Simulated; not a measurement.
The starting structures come from a database of crystals and need not be the phases stable at ambient conditions.

Data:

```xyz
12
Lattice="3.8289 0.0000 0.0000 -1.9144 5.3527 0.0000 0.0000 0.0000 12.6727" Properties=species:S:1:pos:R:3 pbc="T T T"
Si     1.9144     2.7542    11.9771
Si     0.0000     2.5985     0.6956
Si     0.0000     2.5985     5.6408
Si     1.9144     2.7542     7.0320
Si     0.0000     4.5893     1.9930
Si     1.9144     0.7634    10.6797
Si     1.9144     0.7634     8.3294
Si     0.0000     4.5893     4.3433
Si     1.9144     5.0451    11.5242
Si     0.0000     0.3076     1.1485
Si     0.0000     0.3076     5.1878
Si     1.9144     5.0451     7.4849
```

Space group of this cell: Cmcm. The cell is taken as given.

The current runs along the normal of the first two printed vectors. All runs by the program, plane waves and PAW, without spin-orbit coupling; the base is r2SCAN. Gaps are read on an 8 × 8 × 4 k-mesh and κ on 8 × 6 k-points across the current, so band edges between the mesh points are missed and small differences between rows are uncertain.

```
run                                                      mean pressure (GPa)    gap (eV)  mid-gap κ (1/Å)
-------------------------------------------------------  -------------------  ----------  ---------------
base                                                                     0.2        0.69            0.150
all lengths scaled by 0.98                                               6.4        0.61            0.142
all lengths scaled by 1.02                                              -4.5        0.75            0.155
lda in place of r2scan                                                  -1.8        0.40       (withheld)
lengths across the current scaled by 0.98, ions clamped                  4.3        0.62            0.135
lengths across the current scaled by 1.02, ions clamped                 -3.1  (withheld)       (withheld)
lengths along the current scaled by 0.97, ions clamped                   3.0  (withheld)       (withheld)
lengths along the current scaled by 1.03, ions clamped                  -2.1        0.70            0.143
pbesol in place of r2scan                                               -0.3        0.40            0.136
```

Fill in the missing entries.


- lda in place of r2scan, mid-gap κ (1/Å): 0.134
- lengths across the current scaled by 1.02, ions clamped, gap (eV): 0.71
- lengths across the current scaled by 1.02, ions clamped, mid-gap κ (1/Å): 0.151
- lengths along the current scaled by 0.97, ions clamped, gap (eV): 0.64
- lengths along the current scaled by 0.97, ions clamped, mid-gap κ (1/Å): 0.144
